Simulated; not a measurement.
Step 13 of a relaxation of a melt-quenched model of amorphous Si24O30C8N6H6. It is a model cell: composition and starting density were chosen by hand, and all elements were melted together.

```yaml
crystal:
  lattice:
    - [10.08687, 0.00000, 0.00000]
    - [0.00000, 10.08687, 0.00000]
    - [0.00000, 0.00000, 10.08687]
  atoms:
    - { symbol: Si, position: [0.12019, 0.79847, 0.36551] }
    - { symbol: Si, position: [0.51671, 0.43463, 0.75316] }
    - { symbol: Si, position: [0.60083, 0.20816, 0.99871] }
    - { symbol: Si, position: [0.69028, 0.06606, 0.32086] }
    - { symbol: Si, position: [0.02126, 0.88180, 0.10250] }
    - { symbol: Si, position: [0.14837, 0.26825, 0.22800] }
    - { symbol: Si, position: [0.25324, 0.77625, 0.61561] }
    - { symbol: Si, position: [0.43149, 0.67555, 0.95748] }
    - { symbol: Si, position: [0.89184, 0.61305, 0.44353] }
    - { symbol: Si, position: [0.26646, 0.25222, 0.65393] }
    - { symbol: Si, position: [0.35969, 0.47735, 0.19767] }
    - { symbol: Si, position: [0.75461, 0.27021, 0.80639] }
    - { symbol: Si, position: [0.84579, 0.10600, 0.57091] }
    - { symbol: Si, position: [0.22778, 0.97710, 0.81855] }
    - { symbol: Si, position: [0.61070, 0.30890, 0.20468] }
    - { symbol: Si, position: [0.42690, 0.93681, 0.33769] }
    - { symbol: Si, position: [0.23964, 0.96732, 0.46313] }
    - { symbol: Si, position: [0.99142, 0.37345, 0.63808] }
    - { symbol: Si, position: [0.41441, 0.97549, 0.03546] }
    - { symbol: Si, position: [0.91579, 0.88979, 0.79134] }
    - { symbol: Si, position: [0.83958, 0.05808, 0.03888] }
    - { symbol: Si, position: [0.71600, 0.62059, 0.67669] }
    - { symbol: Si, position: [0.31424, 0.68172, 0.42089] }
    - { symbol: Si, position: [0.89624, 0.44487, 0.19450] }
    - { symbol: O, position: [0.57836, 0.69547, 0.73520] }
    - { symbol: O, position: [0.27094, 0.35050, 0.15427] }
    - { symbol: O, position: [0.41734, 0.01014, 0.19123] }
    - { symbol: O, position: [0.10421, 0.15683, 0.12151] }
    - { symbol: O, position: [0.25308, 0.12693, 0.75751] }
    - { symbol: O, position: [0.02623, 0.37245, 0.25204] }
    - { symbol: O, position: [0.51550, 0.43797, 0.21680] }
    - { symbol: O, position: [0.72163, 0.04471, 0.16214] }
    - { symbol: O, position: [0.95550, 0.48490, 0.52348] }
    - { symbol: O, position: [0.40456, 0.33837, 0.68489] }
    - { symbol: O, position: [0.98053, 0.74736, 0.43511] }
    - { symbol: O, position: [0.10696, 0.78264, 0.20041] }
    - { symbol: O, position: [0.50370, 0.08518, 0.95647] }
    - { symbol: O, position: [0.42475, 0.76641, 0.29824] }
    - { symbol: O, position: [0.46828, 0.82024, 0.01984] }
    - { symbol: O, position: [0.26577, 0.98489, 0.97714] }
    - { symbol: O, position: [0.15063, 0.36538, 0.67054] }
    - { symbol: O, position: [0.76540, 0.35356, 0.20253] }
    - { symbol: O, position: [0.31138, 0.53747, 0.33874] }
    - { symbol: O, position: [0.07716, 0.92679, 0.80191] }
    - { symbol: O, position: [0.75263, 0.65587, 0.51923] }
    - { symbol: O, position: [0.88289, 0.97034, 0.65018] }
    - { symbol: O, position: [0.59925, 0.20445, 0.32795] }
    - { symbol: O, position: [0.95714, 0.22510, 0.57642] }
    - { symbol: O, position: [0.99800, 0.63777, 0.74731] }
    - { symbol: O, position: [0.64839, 0.46543, 0.65943] }
    - { symbol: O, position: [0.35882, 0.58931, 0.07493] }
    - { symbol: O, position: [0.86537, 0.57314, 0.28740] }
    - { symbol: O, position: [0.82348, 0.07451, 0.41240] }
    - { symbol: O, position: [0.59194, 0.32738, 0.86615] }
    - { symbol: C, position: [0.89384, 0.38624, 0.79366] }
    - { symbol: C, position: [0.00613, 0.05524, 0.11020] }
    - { symbol: C, position: [0.70202, 0.17573, 0.65746] }
    - { symbol: C, position: [0.50539, 0.60296, 0.82015] }
    - { symbol: C, position: [0.91382, 0.43651, 0.91477] }
    - { symbol: C, position: [0.23978, 0.16605, 0.48187] }
    - { symbol: C, position: [0.89599, 0.70250, 0.75683] }
    - { symbol: C, position: [0.89439, 0.81395, 0.99863] }
    - { symbol: N, position: [0.82087, 0.92663, 0.92827] }
    - { symbol: N, position: [0.91601, 0.47955, 0.02642] }
    - { symbol: N, position: [0.76338, 0.18928, 0.95491] }
    - { symbol: N, position: [0.58811, 0.95030, 0.39097] }
    - { symbol: N, position: [0.20701, 0.23684, 0.38405] }
    - { symbol: N, position: [0.32822, 0.84959, 0.76023] }
    - { symbol: H, position: [0.62881, 0.86767, 0.43270] }
    - { symbol: H, position: [0.64892, 0.24176, 0.58907] }
    - { symbol: H, position: [0.42157, 0.74430, 0.20324] }
    - { symbol: H, position: [0.63794, 0.09371, 0.68921] }
    - { symbol: H, position: [0.83371, 0.73064, 0.03165] }
    - { symbol: H, position: [0.42734, 0.86868, 0.74653] }
```

Computed with PBE, scalar-relativistic without spin-orbit coupling (plane waves to 420 eV, PAW). Sampling: the zone centre alone; Fermi-Dirac width 0.02 eV; no spin polarisation.

### Question
What forces act on the atoms?

### Answer

| atom | Fx | Fy | Fz |
|---|---|---|---|
| Si1 | 0.15 | -0.16 | 0.22 |
| Si2 | -0.07 | -0.05 | 0.15 |
| Si3 | -0.09 | 0.11 | 0.06 |
| Si4 | 0.07 | -0.13 | 0.19 |
| Si5 | 0.13 | -0.02 | 0.24 |
| Si6 | 0.01 | 0.09 | 0.13 |
| Si7 | -0.23 | -0.11 | 0.03 |
| Si8 | -0.14 | -0.11 | -0.02 |
| Si9 | 0.03 | -0.16 | 0.11 |
| Si10 | 0.01 | -0.03 | -0.05 |
| Si11 | 0.03 | 0.06 | 0.01 |
| Si12 | 0.08 | -0.04 | -0.14 |
| Si13 | 0.17 | 0.11 | 0.12 |
| Si14 | -0.25 | -0.02 | 0.00 |
| Si15 | 0.07 | 0.06 | -0.18 |
| Si16 | -0.01 | -0.02 | 0.04 |
| Si17 | 0.07 | 0.15 | 0.00 |
| Si18 | 0.00 | 0.07 | -0.11 |
| Si19 | -0.02 | 0.05 | 0.06 |
| Si20 | 0.36 | -0.23 | -0.03 |
| Si21 | -0.24 | 0.14 | -0.03 |
| Si22 | 0.34 | 0.09 | 0.11 |
| Si23 | -0.23 | 0.07 | -0.04 |
| Si24 | 0.03 | 0.11 | -0.01 |
| O25 | -0.02 | -0.04 | 0.01 |
| O26 | -0.06 | -0.08 | -0.10 |
| O27 | 0.00 | 0.01 | 0.02 |
| O28 | -0.37 | -0.42 | 0.03 |
| O29 | 0.03 | 0.02 | 0.00 |
| O30 | -0.04 | -0.03 | -0.04 |
| O31 | 0.00 | -0.03 | 0.08 |
| O32 | 0.15 | -0.03 | -0.03 |
| O33 | -0.05 | 0.09 | -0.08 |
| O34 | 0.02 | 0.01 | 0.01 |
| O35 | -0.03 | 0.01 | -0.07 |
| O36 | -0.03 | 0.12 | -0.16 |
| O37 | 0.02 | -0.01 | -0.05 |
| O38 | 0.14 | 0.03 | -0.13 |
| O39 | 0.04 | -0.02 | -0.04 |
| O40 | 0.00 | -0.02 | 0.04 |
| O41 | 0.03 | -0.01 | 0.00 |
| O42 | -0.06 | -0.03 | 0.05 |
| O43 | 0.03 | 0.00 | -0.01 |
| O44 | 0.07 | 0.13 | -0.01 |
| O45 | 0.01 | 0.00 | -0.01 |
| O46 | -0.03 | 0.07 | -0.03 |
| O47 | 0.01 | -0.05 | 0.02 |
| O48 | 0.11 | 0.05 | -0.01 |
| O49 | -0.01 | 0.04 | 0.04 |
| O50 | -0.05 | -0.03 | -0.06 |
| O51 | 0.04 | 0.01 | -0.02 |
| O52 | 0.01 | -0.02 | -0.01 |
| O53 | -0.01 | 0.04 | -0.07 |
| O54 | 0.00 | 0.01 | 0.03 |
| C55 | -0.15 | -0.13 | 0.06 |
| C56 | 0.25 | 0.23 | -0.23 |
| C57 | -0.10 | 0.01 | -0.04 |
| C58 | -0.03 | 0.03 | 0.04 |
| C59 | -0.01 | -0.02 | 0.02 |
| C60 | 0.01 | -0.09 | 0.14 |
| C61 | -0.21 | 0.03 | -0.23 |
| C62 | -0.07 | 0.20 | 0.21 |
| N63 | 0.02 | -0.09 | 0.18 |
| N64 | 0.00 | -0.01 | -0.08 |
| N65 | 0.24 | -0.42 | -0.03 |
| N66 | -0.08 | 0.06 | -0.10 |
| N67 | 0.00 | 0.14 | -0.03 |
| N68 | 0.25 | 0.09 | -0.22 |
| H69 | 0.05 | 0.03 | 0.01 |
| H70 | -0.07 | -0.08 | 0.10 |
| H71 | 0.02 | 0.04 | 0.02 |
| H72 | -0.16 | 0.11 | 0.03 |
| H73 | -0.08 | 0.04 | -0.16 |
| H74 | -0.11 | 0.01 | 0.05 |
(forces in eV/Å)
